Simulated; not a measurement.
A structure of (SrTiO3)6/(PbTiO3)2 cubic perovskite (001) superlattice on SrTiO3 (PbTiO3 held in this type, which need not be the stable form; untilted and non-polar, as the cell's symmetry holds it, where a distortion can lie lower) off equilibrium:

```
CELL_PARAMETERS angstrom
      3.93647     0.00000     0.00000
      0.00000     3.93647     0.00000
      0.00000     0.00000    31.59370
ATOMIC_POSITIONS crystal
  Sr 0.00000 0.00000 0.00000
  O  0.50000 0.50000 0.00000
  Ti 0.50000 0.50000 0.06230
  O  0.50000 0.00000 0.06230
  O  0.00000 0.50000 0.06230
  Sr 0.00000 0.00000 0.12460
  O  0.50000 0.50000 0.12460
  Ti 0.50000 0.50000 0.18690
  O  0.50000 0.00000 0.18690
  O  0.00000 0.50000 0.18690
  Sr 0.00000 0.00000 0.24919
  O  0.50000 0.50000 0.24919
  Ti 0.50000 0.50000 0.31149
  O  0.50000 0.00000 0.31149
  O  0.00000 0.50000 0.31149
  Sr 0.00000 0.00000 0.37379
  O  0.50000 0.50000 0.37379
  Ti 0.50000 0.50000 0.43609
  O  0.50000 0.00000 0.43609
  O  0.00000 0.50000 0.43609
  Sr 0.00000 0.00000 0.49839
  O  0.50000 0.50000 0.49839
  Ti 0.50000 0.50000 0.56069
  O  0.50000 0.00000 0.56069
  O  0.00000 0.50000 0.56069
  Sr 0.00000 0.00000 0.62298
  O  0.50000 0.50000 0.62298
  Ti 0.50000 0.50000 0.68528
  O  0.50000 0.00000 0.68528
  O  0.00000 0.50000 0.68528
  Pb 0.00000 0.00000 0.74839
  O  0.50000 0.50000 0.74839
  Ti 0.50000 0.50000 0.81149
  O  0.50000 0.00000 0.81149
  O  0.00000 0.50000 0.81149
  Pb 0.00000 0.00000 0.87460
  O  0.50000 0.50000 0.87460
  Ti 0.50000 0.50000 0.93770
  O  0.50000 0.00000 0.93770
  O  0.00000 0.50000 0.93770
```

The numbers are results of PBE (plane waves to 420 eV, PAW), not measurements. No spin–orbit coupling; the runs are not spin-polarised. Its k-point mesh 6×6×1, Fermi–Dirac width 0.01 eV.

What forces act on the atoms (eV/Å, in the order given), and what is the pressure?


| atom | Fx | Fy | Fz |
|---|---|---|---|
| Sr1 | 0.000 | 0.000 | -0.055 |
| O2 | 0.000 | 0.000 | -0.035 |
| Ti3 | 0.000 | 0.000 | 0.005 |
| O4 | 0.000 | 0.000 | 0.002 |
| O5 | 0.000 | 0.000 | 0.002 |
| Sr6 | 0.000 | 0.000 | -0.001 |
| O7 | 0.000 | 0.000 | -0.002 |
| Ti8 | 0.000 | 0.000 | 0.000 |
| O9 | 0.000 | 0.000 | 0.000 |
| O10 | 0.000 | 0.000 | 0.000 |
| Sr11 | 0.000 | 0.000 | 0.000 |
| O12 | 0.000 | 0.000 | 0.000 |
| Ti13 | 0.000 | 0.000 | 0.000 |
| O14 | 0.000 | 0.000 | 0.000 |
| O15 | 0.000 | 0.000 | 0.000 |
| Sr16 | 0.000 | 0.000 | 0.000 |
| O17 | 0.000 | 0.000 | 0.000 |
| Ti18 | 0.000 | 0.000 | 0.000 |
| O19 | 0.000 | 0.000 | 0.000 |
| O20 | 0.000 | 0.000 | 0.000 |
| Sr21 | 0.000 | 0.000 | 0.001 |
| O22 | 0.000 | 0.000 | 0.002 |
| Ti23 | 0.000 | 0.000 | -0.005 |
| O24 | 0.000 | 0.000 | -0.002 |
| O25 | 0.000 | 0.000 | -0.002 |
| Sr26 | 0.000 | 0.000 | 0.055 |
| O27 | 0.000 | 0.000 | 0.035 |
| Ti28 | 0.000 | 0.000 | 0.302 |
| O29 | 0.000 | 0.000 | -0.254 |
| O30 | 0.000 | 0.000 | -0.254 |
| Pb31 | 0.000 | 0.000 | 0.060 |
| O32 | 0.000 | 0.000 | 0.028 |
| Ti33 | 0.000 | 0.000 | 0.000 |
| O34 | 0.000 | 0.000 | 0.000 |
| O35 | 0.000 | 0.000 | 0.000 |
| Pb36 | 0.000 | 0.000 | -0.060 |
| O37 | 0.000 | 0.000 | -0.028 |
| Ti38 | 0.000 | 0.000 | -0.302 |
| O39 | 0.000 | 0.000 | 0.254 |
| O40 | 0.000 | 0.000 | 0.254 |

Pressure: 0.46 GPa.
